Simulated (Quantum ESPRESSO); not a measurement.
## Zone-centre phonon calculation of TiPbO3 (Pm-3m, 5 atoms in the cell) at several settings

```
TiPbO3
1.0
    4.06074     0.00000     0.00000
    0.00000     4.06074     0.00000
    0.00000     0.00000     4.06074
Ti Pb O
1 1 3
Direct
  0.50000   0.50000   0.50000
  0.00000   0.00000   0.00000
  0.50000   0.00000   0.50000
  0.00000   0.50000   0.50000
  0.50000   0.50000   0.00000
```

Base: PBE, PseudoDojo standard norm-conserving (PBE) pseudopotentials (Quantum ESPRESSO 7.5). Its settings: ecutwfc = 85 Ry; occupations = smearing; smearing = gauss; degauss = 0.0036749 Ry; potentials = {Ti: Ti.upf, Pb: Pb.upf, O: O.upf}; K_POINTS = automatic 4 4 4 0 0 0; conv_thr = 1e-10 Ry; mixing_beta = 0.5. Starting volume 13.39 Å³ per atom.

Each line gives the change from the base single point and the result:

- occupations: smearing → fixed; smearing: gauss → default; degauss: 0.0036749 Ry → default; nbnd: default → 30; ph.x.tr2_ph: default → 1e-14; ph.x.fildyn: default → dyn.G; ph.x.epsil: default → true; dynmat.x.fildyn: default → dyn.G; dynmat.x.asr: default → simple: pressure -10.72 GPa; zone-centre frequencies (cm⁻¹; negative means imaginary) -304, -304, -304, -39, -39, -39, 0, 0, 0, 211, 211, 211, 410, 410, 410; ε∞ at this k-point mesh, which may be far from converged in small-gap cells (xx, yy, zz) 9.32, 9.32, 9.32; Born charges at this mesh (mean of the diagonal, e) Ti 7.71, Pb 3.85, O -3.85, O -3.85, O -3.85.
- conv_thr: 1e-10 Ry → 7.3e-06 Ry; ph.x.tr2_ph: default → 1e-14; ph.x.fildyn: default → dyn.G; dynmat.x.fildyn: default → dyn.G; dynmat.x.asr: default → simple: zone-centre frequencies (cm⁻¹; negative means imaginary) -304, -304, -304, -39, -39, -39, 0, 0, 0, 211, 211, 211, 410, 410, 410.

The starting cell comes from a database of computed structures (which also holds hypothetical and non-ambient phases and stackings), without a prior relaxation at this level. Its lattice was rescaled by a random factor within 2.5 % of one. In the base run, with a pressure of about -11 GPa the cell is away from its equilibrium volume at this level.

Frequencies and response belong to this unrelaxed cell, and polar modes hold no LO-TO splitting.
